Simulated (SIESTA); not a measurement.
Worked example: self-consistent single point of PdIn (P1, 2 atoms in the cell) in SIESTA.

Method of the run: GGA PBE, numerical atomic orbitals DZP, PseudoDojo PBE standard norm-conserving potentials (rewritten from UPF to PSML) (SIESTA).

The change in words: atoms moved at random. Reference geometry:
```
CELL_PARAMETERS angstrom
      3.28152     0.00000     0.00000
      0.00000     3.28152     0.00000
      0.00000     0.00000     3.28152
ATOMIC_POSITIONS crystal
  In 0.50000 0.50000 0.50000
  Pd 0.00000 0.00000 0.00000
```

Reference input (self-consistent single point, DFT, GGA PBE, numerical atomic orbitals DZP, PseudoDojo PBE standard norm-conserving potentials (rewritten from UPF to PSML)): XC.functional = GGA; XC.authors = PBE; potentials = PseudoDojo PBE standard; PAO.BasisSize = DZP; PAO.EnergyShift = 0.01 Ry; MeshCutoff = 300 Ry; kgrid.MonkhorstPack = 13 13 13; OccupationFunction = FD; ElectronicTemperature = 136 meV; MaxSCFIterations = 150; SCF.Mixer.Method = Pulay; SCF.Mixer.Weight = 0.2. This run's input differs from it in these lines:

```diff
@@ -18,4 +18,4 @@
 %block AtomicCoordinatesAndAtomicSpecies
-     0.500000000    0.500000000    0.500000000  1
-     0.000000000    0.000000000    0.000000000  2
+     0.503022000    0.490229000    0.498360000  1
+    -0.003022000    0.009771000    0.001640000  2
 %endblock AtomicCoordinatesAndAtomicSpecies
```

The program printed (abridged):

```
        iscf     Eharris(eV)        E_KS(eV)     FreeEng(eV)     dDmax    Ef(eV) dHmax(eV)
   scf:    1    -5486.456240    -5493.732155    -5493.768754  1.054408 -3.931501  4.816534
   scf:    2    -5494.349356    -5494.073825    -5494.112682  0.103755 -3.896146  3.000193
   scf:    3    -5494.354292    -5494.229358    -5494.270715  0.103714 -3.939395  1.236014
   scf:    4    -5494.287639    -5494.265804    -5494.308603  0.079728 -4.040184  0.021081
   scf:    5    -5494.264752    -5494.265431    -5494.308420  0.004206 -4.040555  0.094000
   scf:    6    -5494.265989    -5494.265772    -5494.308647  0.002185 -4.047858  0.013258
   scf:    7    -5494.265841    -5494.265809    -5494.308652  0.000284 -4.049231  0.003271
   scf:    8    -5494.265796    -5494.265803    -5494.308652  0.000146 -4.049028  0.000639
   scf:    9    -5494.265804    -5494.265804    -5494.308652  0.000068 -4.049083  0.000080
   scf:   10    -5494.265804    -5494.265804    -5494.308652  0.000005 -4.049083  0.000004
SCF Convergence by DM+H criterion
max |DM_out - DM_in|         :     0.0000050045
max |H_out - H_in|      (eV) :     0.0000036948
SCF cycle converged after 10 iterations

Using DM_out to compute the final energy and forces

siesta: E_KS(eV) =            -5494.2658

siesta: E_KS - E_eggbox =     -5494.2658

siesta: Atomic forces (eV/Ang):
     1   -0.090827    0.283303    0.049131
     2    0.090630   -0.281635   -0.048929
   Tot   -0.000197    0.001668    0.000202
   Max    0.283303
   Res    0.173614    sqrt( Sum f_i^2 / 3N )
   Max    0.283303    constrained

Stress tensor Voigt[x,y,z,yz,xz,xy] (kbar):      -27.70      -25.98      -27.85       -0.66        0.10        1.23
(Free)E + p*V (eV/cell)    -5493.7093
Target enthalpy (eV/cell)    -5494.3087

siesta: Program's energy decomposition (eV):
siesta: FreeEng =     -5494.308652

   [... lines left out ...]
siesta:    -0.017291    0.000768    0.000063
siesta:     0.000768   -0.016213   -0.000412
siesta:     0.000063   -0.000412   -0.017380

siesta: Cell volume =         35.336795 Ang**3

siesta: Pressure (static):
siesta:                Solid            Molecule  Units
siesta:           0.00018473          0.00014624  Ry/Bohr**3
siesta:           0.01696092          0.01342724  eV/Ang**3
siesta:          27.17438862         21.51281347  kBar
```

The run converged in 10 iterations. Against the reference run the free energy goes up by 5.1 meV/atom, the pressure goes from 2.49 to 2.72 GPa and the largest force goes from 0.000 to 0.302 eV/Å.

The starting cell has typed, rounded lattice constants, without a prior relaxation at this level. Its lattice was rescaled by a random factor within 2.5 % of one. For this run, on top of that: atoms moved at random. Spin polarisation is off. Values carry the incompleteness of an atom-centred basis.

Cost on one core of a shared machine: roughly 1 min.
